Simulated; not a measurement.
Start from InSb in the zinc blende structure (space group F-43m, No. 216).

```yaml
crystal:
  lattice:
    - [0.00000, 3.27807, 3.27807]
    - [3.27807, 0.00000, 3.27807]
    - [3.27807, 3.27807, 0.00000]
  atoms:
    - { symbol: In, position: [0.00000, 0.00000, 0.00000] }
    - { symbol: Sb, position: [0.25000, 0.25000, 0.25000] }
```

Cartesian axes are those of the cell as printed.

The values are results of r2SCAN, scalar-relativistic without spin-orbit coupling, not measurements.

Before the change:

| Property | Value |
|---|---|
| Valley order | Γ 0.02 eV; L along ⟨111⟩ 0.77 eV; a point along ⟨100⟩, about 0.8 Å⁻¹ from Γ 1.48 eV |
| Smallest direct gap | zero |
| Volume per atom | 35.23 Å³ |

It is then changed as follows: tensile biaxial strain of 2.50 % in the plane normal to [111], as in epitaxy on a mismatched substrate; the out-of-plane cell vector and the atoms relax.

Predict the new energy relative to the base, valley order, smallest direct gap and volume per atom.

The energy goes up by 12 meV/atom; the valley order (the lowest conduction-band minima on the path, energy above the VBM, named in the base's zone) changes from Γ 0.02 eV; L along ⟨111⟩ 0.77 eV; a point along ⟨100⟩, about 0.8 Å⁻¹ from Γ 1.48 eV to Γ 0.07 eV; L along [111] 0.30 eV; L along [1-1-1] 0.70 eV; a point along [001], about 0.9 Å⁻¹ from Γ 1.35 eV; the smallest direct gap becomes 0.25 eV (base: zero); the volume per atom grows by 1.27 Å³, from 35.23 Å³ to 36.50 Å³.

Spin-orbit coupling, missing from the scalar runs, can matter with Sb. No phonon test of stability was made. All final runs are without spin polarisation. Gaps under 0.05 eV, about the width of the smearing, are given as zero. The zero or small gap of InSb can change with the level of theory.
